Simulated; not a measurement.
## Migration barriers: interstitial C in bcc Ta, neutral cell

Consider interstitial C in bcc Ta, neutral cell. Level of theory: PBE, PAW (plane waves to 420 eV).

Settings: 36 host sites, the relaxed PBE lattice, a 2×2×3 k-point mesh shifted by half a step, smearing 0.10 eV, spin-restricted, no image-charge correction. Energies are static. Spin-orbit coupling is left out. Sites that were not tried may lie lower. The cell is 3×3×2 repeats of the conventional cell. C hops between neighbouring octahedral sites, which are equivalent in bulk bcc Ta, so the true forward and backward barriers are equal. They differ here only because the small cell is shorter along one axis: the difference is a finite-size artefact, and the bulk barrier is uncertain by about as much.

Barriers: single points on a 3×3×4 k-point mesh shifted by half a step at the bands' geometries (they differ from the bands' own by up to 0.10 eV, and are uncertain by about as much).

| Route | Start site over the lowest site run (eV) | Hop (Å) | Forward barrier (eV) | Backward barrier (eV) | Neighbours at the start | Neighbours at the saddle | Saddle order | Forward, on the band's own sampling (eV) |
|---|---|---|---|---|---|---|---|---|
| several atoms move together, C the farthest | 0.00 | 1.65 | 1.50 | 1.14 | 2 Ta at 2.04, 4 Ta at 2.24 Å | 2 Ta at 2.03, 2 Ta at 2.05 Å | not checked, on a symmetry element | 1.56 |

Paths come from nudged elastic bands with a climbing image.  A band can be held on a symmetry element, so unchecked saddle points there may be too high.
